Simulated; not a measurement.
Start of a relaxation of (CdSe)7/(CdTe)7 wurtzite (11-20) superlattice on CdSe (CdTe held in this type, which need not be the stable form):

```
CELL_PARAMETERS angstrom
      7.59097     0.00000     0.00000
      0.00000     7.15444     0.00000
      0.00000     0.00000    32.36880
ATOMIC_POSITIONS crystal
  Cd 0.00000 0.00000 0.00000
  Se 0.00000 0.37600 0.00000
  Cd 0.66667 0.50000 0.00000
  Se 0.66667 0.87600 0.00000
  Cd 0.50000 0.00000 0.06771
  Se 0.50000 0.37600 0.06771
  Cd 0.16667 0.50000 0.06771
  Se 0.16667 0.87600 0.06771
  Cd 0.00000 0.00000 0.13541
  Se 0.00000 0.37600 0.13541
  Cd 0.66667 0.50000 0.13541
  Se 0.66667 0.87600 0.13541
  Cd 0.50000 0.00000 0.20312
  Se 0.50000 0.37600 0.20312
  Cd 0.16667 0.50000 0.20312
  Se 0.16667 0.87600 0.20312
  Cd 0.00000 0.00000 0.27083
  Se 0.00000 0.37600 0.27083
  Cd 0.66667 0.50000 0.27083
  Se 0.66667 0.87600 0.27083
  Cd 0.50000 0.00000 0.33854
  Se 0.50000 0.37600 0.33854
  Cd 0.16667 0.50000 0.33854
  Se 0.16667 0.87600 0.33854
  Cd 0.00000 0.00000 0.40624
  Se 0.00000 0.37600 0.40624
  Cd 0.66667 0.50000 0.40624
  Se 0.66667 0.87600 0.40624
  Cd 0.50000 0.00000 0.47767
  Te 0.50000 0.37600 0.47767
  Cd 0.16667 0.50000 0.47767
  Te 0.16667 0.87600 0.47767
  Cd 0.00000 0.00000 0.55282
  Te 0.00000 0.37600 0.55282
  Cd 0.66667 0.50000 0.55282
  Te 0.66667 0.87600 0.55282
  Cd 0.50000 0.00000 0.62797
  Te 0.50000 0.37600 0.62797
  Cd 0.16667 0.50000 0.62797
  Te 0.16667 0.87600 0.62797
  Cd 0.00000 0.00000 0.70312
  Te 0.00000 0.37600 0.70312
  Cd 0.66667 0.50000 0.70312
  Te 0.66667 0.87600 0.70312
  Cd 0.50000 0.00000 0.77827
  Te 0.50000 0.37600 0.77827
  Cd 0.16667 0.50000 0.77827
  Te 0.16667 0.87600 0.77827
  Cd 0.00000 0.00000 0.85342
  Te 0.00000 0.37600 0.85342
  Cd 0.66667 0.50000 0.85342
  Te 0.66667 0.87600 0.85342
  Cd 0.50000 0.00000 0.92857
  Te 0.50000 0.37600 0.92857
  Cd 0.16667 0.50000 0.92857
  Te 0.16667 0.87600 0.92857
```

All values below come from PBE (plane waves to 420 eV, PAW). No spin–orbit coupling. Its k-point mesh 3×4×1, Fermi–Dirac width 0.01 eV.

Held fixed: cell quantities a, b, angles; free forces relaxed under 0.02 eV/Å.

Task: What does it relax into, and how much energy is released?

Result: The energy falls by 1.409 eV, and the end has space group Pmc2_1, which the start had and the run cannot lower.

```
CELL_PARAMETERS angstrom
      7.59097     0.00000     0.00000
      0.00000     7.15444     0.00000
      0.00000     0.00000    32.94665
ATOMIC_POSITIONS crystal
  Cd 0.98853 0.00692 0.00446
  Se 0.00875 0.37958 0.00327
  Cd 0.67813 0.50692 0.00446
  Se 0.65791 0.87958 0.00327
  Cd 0.49394 0.00556 0.06996
  Se 0.50520 0.38080 0.07000
  Cd 0.17273 0.50556 0.06996
  Se 0.16147 0.88080 0.07000
  Cd 0.99704 0.00538 0.13680
  Se 0.00295 0.38114 0.13632
  Cd 0.66963 0.50538 0.13680
  Se 0.66371 0.88114 0.13632
  Cd 0.49845 0.00468 0.20312
  Se 0.50184 0.38071 0.20312
  Cd 0.16822 0.50468 0.20312
  Se 0.16482 0.88071 0.20312
  Cd 0.99704 0.00538 0.26945
  Se 0.00295 0.38114 0.26992
  Cd 0.66963 0.50538 0.26945
  Se 0.66371 0.88114 0.26992
  Cd 0.49394 0.00556 0.33629
  Se 0.50520 0.38080 0.33625
  Cd 0.17273 0.50556 0.33629
  Se 0.16147 0.88080 0.33625
  Cd 0.98853 0.00692 0.40178
  Se 0.00875 0.37958 0.40298
  Cd 0.67813 0.50692 0.40178
  Se 0.65791 0.87958 0.40298
  Cd 0.49897 0.98451 0.47212
  Te 0.52461 0.37733 0.47508
  Cd 0.16769 0.48451 0.47212
  Te 0.14205 0.87733 0.47508
  Cd 0.98728 0.98911 0.55060
  Te 0.03350 0.37831 0.55012
  Cd 0.67939 0.48911 0.55060
  Te 0.63317 0.87831 0.55012
  Cd 0.48345 0.98908 0.62632
  Te 0.53696 0.37722 0.62705
  Cd 0.18322 0.48908 0.62632
  Te 0.12971 0.87722 0.62705
  Cd 0.98133 0.99068 0.70312
  Te 0.03877 0.37805 0.70312
  Cd 0.68534 0.49068 0.70312
  Te 0.62790 0.87805 0.70312
  Cd 0.48345 0.98908 0.77993
  Te 0.53696 0.37722 0.77920
  Cd 0.18322 0.48908 0.77993
  Te 0.12971 0.87722 0.77920
  Cd 0.98728 0.98911 0.85564
  Te 0.03350 0.37831 0.85612
  Cd 0.67939 0.48911 0.85564
  Te 0.63317 0.87831 0.85612
  Cd 0.49897 0.98451 0.93413
  Te 0.52461 0.37733 0.93116
  Cd 0.16769 0.48451 0.93413
  Te 0.14205 0.87733 0.93116
```
